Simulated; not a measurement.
Given:

```xyz
10
Lattice="4.0625 0.0000 0.0000 -2.0313 3.5182 0.0000 0.0000 0.0000 19.5256" Properties=species:S:1:pos:R:3 pbc="T T T"
Se     0.0000     2.3455     1.1439
Bi     0.0000     0.0000     2.7318
Se     2.0313     1.1727     4.6361
Bi     0.0000     2.3455     6.5447
Se     0.0000     0.0000     8.1268
Se     0.0000     0.0000    11.3988
Bi     2.0313     1.1727    12.9809
Se     0.0000     2.3455    14.8895
Bi     0.0000     0.0000    16.7939
Se     2.0313     1.1727    18.3817
```

No spin polarisation.

All numbers come from plane-wave PAW DFT at the PBEsol-D3(BJ) level (unnamed code 420 eV), no spin-orbit coupling, earlier PAW set. Γ-centred 9×9×2 mesh, Fermi–Dirac width 0.05 eV.

Q: Predict the band gap and gap character.

A: 
- Band gap: 0.25 eV
- Gap character (in this cell's own zone, which can be folded): direct at Γ

With Bi present, leaving out spin-orbit coupling can change the band edges. Stability against distortions was not tested. The cell was made from Bi2Se3 in the Bi2Te3 type structure (space group R-3m, No. 166) by this change: the layers are restacked (two layers a cell, second shifted by a/√3 one way, start P-3m1; a/√3 is a third of the long diagonal of a hexagonal layer's cell, and shifts in brackets are in units of the in-plane vectors) and relaxed. The zero or small gap of Bi2Se3 can change with the level of theory.
